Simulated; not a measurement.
Consider Al vacancy in AlRu (Pm-3m), neutral cell. Calculation: PBE, PAW (plane waves to 420 eV).

54-site cell at the relaxed PBE lattice, a 2×2×2 k-point mesh shifted by half a step, smearing 0.10 eV, spin-restricted, no finite-size correction. No zero-point or tunnelling terms. Forms of the defect that were not tried may lie lower. The start lies 0.70 eV above the lowest site run (PBE).

Barriers: single points on a 3×3×3 k-point mesh shifted by half a step at the bands' geometries (they differ from the bands' own by up to 0.16 eV, and are uncertain by about as much).

Relaxed starting cell (atoms counted from 1):

```
CELL_PARAMETERS angstrom
      9.01499     0.00000     0.00000
      0.00000     9.01499     0.00000
      0.00000     0.00000     9.01499
ATOMIC_POSITIONS crystal
  Al 0.99970 0.00038 0.33425
  Al 0.99964 0.00037 0.66653
  Al 0.99966 0.33432 0.00031
  Al 0.99967 0.33339 0.33335
  Al 0.99967 0.33339 0.66738
  Al 0.99962 0.66650 0.00033
  Al 0.99967 0.66743 0.33332
  Al 0.99965 0.66748 0.66742
  Al 0.33359 0.00046 0.00039
  Al 0.33261 0.00039 0.33332
  Al 0.33265 0.00039 0.66739
  Al 0.33266 0.33342 0.00034
  Al 0.33098 0.33179 0.33175
  Al 0.33097 0.33174 0.66902
  Al 0.33272 0.66735 0.00038
  Al 0.33098 0.66906 0.33167
  Al 0.33107 0.66903 0.66897
  Al 0.66572 0.00041 0.00034
  Al 0.66667 0.00043 0.33333
  Al 0.66665 0.00039 0.66735
  Al 0.66668 0.33339 0.00037
  Al 0.66839 0.33167 0.33168
  Al 0.66832 0.33174 0.66895
  Al 0.66664 0.66738 0.00037
  Al 0.66830 0.66904 0.33172
  Al 0.66829 0.66909 0.66899
  Ru 0.16275 0.16352 0.16344
  Ru 0.16645 0.16718 0.50039
  Ru 0.16270 0.16342 0.83732
  Ru 0.16645 0.50042 0.16714
  Ru 0.16714 0.50044 0.50038
  Ru 0.16646 0.50044 0.83354
  Ru 0.16268 0.83737 0.16332
  Ru 0.16645 0.83360 0.50037
  Ru 0.16279 0.83734 0.83736
  Ru 0.49964 0.16722 0.16716
  Ru 0.49965 0.16790 0.50034
  Ru 0.49966 0.16723 0.83354
  Ru 0.49969 0.50037 0.16789
  Ru 0.49967 0.50038 0.50034
  Ru 0.49968 0.50038 0.83284
  Ru 0.49966 0.83360 0.16716
  Ru 0.49964 0.83291 0.50032
  Ru 0.49965 0.83360 0.83357
  Ru 0.83668 0.16338 0.16334
  Ru 0.83290 0.16717 0.50034
  Ru 0.83656 0.16348 0.83728
  Ru 0.83286 0.50040 0.16716
  Ru 0.83218 0.50041 0.50036
  Ru 0.83285 0.50041 0.83352
  Ru 0.83656 0.83734 0.16341
  Ru 0.83286 0.83360 0.50034
  Ru 0.83655 0.83735 0.83732
```

End state 1 differs by these moves (Å; atoms that move under 0.08 Å are left out):

```tsv
atom	element	Δx	Δy	Δz
27	Ru	-1.33	-1.33	-1.33
35	Ru	0.05	-0.05	-0.05
47	Ru	-0.05	0.05	-0.05
51	Ru	-0.05	-0.05	0.05
```

What is the computed forward and backward barriers to end state 1 (PBE, PAW)?

forward 0.70 eV, backward 1.39 eV; at the saddle point atom 27 has neighbours 3 Al at 2.61, 3 Al at 3.17; 3 Ru at 2.50 Å. The saddle point's order was not checked, and it lies on a symmetry element of the cell, where a band can be held.

End state 2 differs by these moves (Å; atoms that move under 0.08 Å are left out):

```csv
atom,element,Δx,Δy,Δz
9,Al,-3.02,0.00,0.00
```

Estimate the forward and backward barriers to end state 2 that PBE, PAW returns for this input.

forward 2.17 eV, backward 2.17 eV; at the saddle point atom 9 has neighbours 4 Ru at 2.35 Å. The saddle point's order was not checked, and it lies on a symmetry element of the cell, where a band can be held.
